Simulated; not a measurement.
Band offset of GaAs/Al0.125Ga0.875As (001) on GaAs by the potential line-up, from a (001) superlattice of 6 double layers of GaAs and 6 of Al0.125Ga0.875As (both in the zinc blende type), in-plane lattice that of GaAs; the cell holds Ga45As48Al3 (the alloy is one fixed pattern in a 16-atom cell, repeated, and so ordered). Offsets are the edge of Al0.125Ga0.875As less that of GaAs.

Methods: PBE (plane waves to 420 eV, PAW); HSE06 (plane waves to 420 eV, PAW). Geometries and values that name no level are of the first. No spin–orbit coupling; PBE gaps are too small against experiment. Its k-point mesh 4×4×1, Fermi–Dirac width 0.01 eV. HSE06 ran on meshes of its own (5×5×4, 2×2×3); its edges and gaps are taken over the mesh and over extra points off it, mostly where PBE has its edges.

| quantity (eV) | GaAs | Al0.125Ga0.875As |
|---|---|---|
| valence edge over the bulk's mean potential (HSE06) | 1.198 | 1.129 |
| conduction edge over the same (HSE06) | 2.193 | 2.323 |

In the superlattice the mean electrostatic potential energy in Al0.125Ga0.875As lies +0.016 eV against that in GaAs (PBE).

Task: Work out the offsets.

Result: Valence: 1.129 − (1.198) + (+0.016) = -0.053 eV. Conduction: 2.323 − (2.193) + (+0.016) = +0.146 eV.
